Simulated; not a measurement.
By PBEsol, the system below comes out a metal.

Input:

```yaml
crystal:
  lattice:
    - [3.17032, 0.00000, 0.00000]
    - [0.00000, 3.17032, 0.00000]
    - [1.58516, -1.58516, 1.58516]
  atoms:
    - { symbol: W, position: [0.00000, 0.00000, 0.00000] }
```

Space group of this cell: Im-3m, bcc (W type). The cell is taken as given; by PBEsol its mean pressure is -4.8 GPa.

The numbers are results of PBEsol (plane waves, PAW), not measurements.

The current runs along the normal of the first two printed vectors; no spin-orbit coupling. Scaled by the factor s: all lengths (ions clamped). The meshes follow the cell: 36×36×36 and 30×30 across at s = 0.98, 36×36×36 and 30×30 across at s = 1.00, 36×36×36 and 28×28 across at s = 1.02.

| s | mean pressure (GPa) | ballistic conductance per area (both spins) (× 10¹⁵ S/m²) |
|---|---|---|
| 0.98 | 16.1 | 1.07 |
| 1.00 | -4.8 | 0.96 |
| 1.02 | -20.7 | ? |

**Question.** Take the slope of the ballistic conductance per area (both spins) against ln s from the two given rows, extrapolate to s = 1.02, and say what the run there gives.

**Answer.** Slope = (1.07 − 0.96) / ln 0.98 = -5.44 × 10¹⁵ S/m². The line gives 0.96 + (-5.44) × ln 1.02 = 0.85 × 10¹⁵ S/m². The run gives 0.87 × 10¹⁵ S/m², which agrees with the line within the rounding of the rows.
